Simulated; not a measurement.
Start of a relaxation of rutile TiO2 (0 0 1) on zinc-blende InSb (0 0 1) (film strained to the substrate, started from cuts of the bulks and a machine-learned relaxation; slabs In4Sb4 and Ti8O16, which can lie off the formulas), prepared with a machine-learned potential:

```
CELL_PARAMETERS angstrom
      4.69343     0.00000    -0.00121
      0.00000     4.69343    -0.00536
      0.77517    -1.20447    26.81956
ATOMIC_POSITIONS crystal
  In 0.96107 0.05863 0.23456
  In 0.47606 0.53216 0.10741
  In 0.89140 0.14306 0.48384
  In 0.44405 0.59055 0.36000
  Sb 0.96894 0.54259 0.17457
  Sb 0.50160 0.01713 0.05001
  Sb 0.93320 0.62275 0.42481
  Sb 0.45065 0.07508 0.29836
  Ti 0.00204 0.33551 0.61258
  Ti 0.48982 0.80784 0.57781
  O  0.27748 0.02561 0.62137
  O  0.77997 0.09128 0.56230
  O  0.20673 0.52000 0.56495
  O  0.68820 0.61449 0.62148
  Ti 0.95604 0.33937 0.72568
  Ti 0.47185 0.83750 0.68571
  O  0.25919 0.04609 0.73263
  O  0.76828 0.12927 0.67606
  O  0.16739 0.52778 0.67459
  O  0.66047 0.64463 0.73262
  Ti 0.94433 0.37502 0.83562
  Ti 0.44807 0.86224 0.79708
  O  0.24047 0.07750 0.84441
  O  0.75323 0.16239 0.78686
  O  0.15108 0.56049 0.78715
  O  0.64328 0.67444 0.84442
  Ti 0.92443 0.39984 0.94305
  Ti 0.43061 0.89340 0.91241
  O  0.20910 0.12026 0.95551
  O  0.72767 0.18424 0.89863
  O  0.13754 0.59482 0.89893
  O  0.63897 0.68926 0.95540
```

Computed with PBE (plane waves to 420 eV, PAW). Scalar-relativistic, without spin–orbit coupling; the runs are not spin-polarised. Its k-point mesh 5×5×1, Fermi–Dirac width 0.05 eV.

Held fixed: cell quantities a, b, gamma; free forces relaxed under 0.04 eV/Å.

Question: What does it relax into, and how much energy is released?

Answer: The energy falls by 1.447 eV, and the end has space group P1.

```
CELL_PARAMETERS angstrom
      4.68530    -0.00247     0.27597
     -0.00276     4.69259     0.08880
      2.35816    -0.66735    26.17264
ATOMIC_POSITIONS crystal
  In 0.92769 0.25768 0.25070
  In 0.53502 0.75093 0.12209
  In 0.18233 0.26758 0.47924
  In 0.30865 0.76278 0.37863
  Sb 0.98122 0.75593 0.18765
  Sb 0.61029 0.24993 0.06064
  Sb 0.74858 0.75153 0.44853
  Sb 0.37274 0.25999 0.31490
  Ti 0.09314 0.29651 0.60525
  Ti 0.62358 0.79100 0.56548
  O  0.38097 0.98915 0.61187
  O  0.92378 0.08140 0.55494
  O  0.33061 0.49639 0.55444
  O  0.77599 0.58888 0.61207
  Ti 0.97529 0.28402 0.72090
  Ti 0.51539 0.78668 0.67843
  O  0.28149 0.98932 0.72652
  O  0.83135 0.09215 0.66894
  O  0.22272 0.48448 0.66837
  O  0.67662 0.59371 0.72648
  Ti 0.89585 0.30384 0.83435
  Ti 0.42558 0.79758 0.79366
  O  0.18411 0.99616 0.84120
  O  0.73848 0.10079 0.78303
  O  0.12953 0.49205 0.78347
  O  0.58352 0.59743 0.84126
  Ti 0.78965 0.29175 0.94566
  Ti 0.32027 0.79569 0.91301
  O  0.07337 0.01045 0.95656
  O  0.63338 0.09665 0.89799
  O  0.03276 0.49410 0.89828
  O  0.49924 0.58866 0.95629
```
